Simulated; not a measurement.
The parent structure is a 16-atom supercell of SiC in the wurtzite structure (space group P6_3mc, No. 186; a = 3.0753 Å, c = 5.0482 Å) at its relaxed geometry.

Level of theory: r2SCAN, scalar-relativistic without spin-orbit coupling.

Before the change:

The pressure is 0.0 GPa and the mean distance from the defect site to its nearest host atoms is 1.89 Å.

Modification: a neutral Ti on a Si site, atoms relaxed at fixed cell, starting from a slightly rattled geometry.

Question: Estimate the effect on the pressure, mean distance from the defect site to its nearest host atoms and largest displacement of a host atom from its site in the perfect cell.

Answer: The pressure goes from zero to 7.4 GPa; the mean distance from the defect site to its nearest host atoms rises by 0.11 Å, from 1.89 Å to 2.00 Å; the largest displacement of a host atom from its site in the perfect cell amounts to 0.12 Å.

Other magnetic orders, which the real material may have, were not ruled out. The cell is small, so the values are those of an ordered compound at a high defect concentration; dilute-limit values will differ. Starting moments died away, wholly or in part, for Ti on a Si site; another magnetic solution may exist. The defect cell is spin-polarised and ends with 0.0 μB.
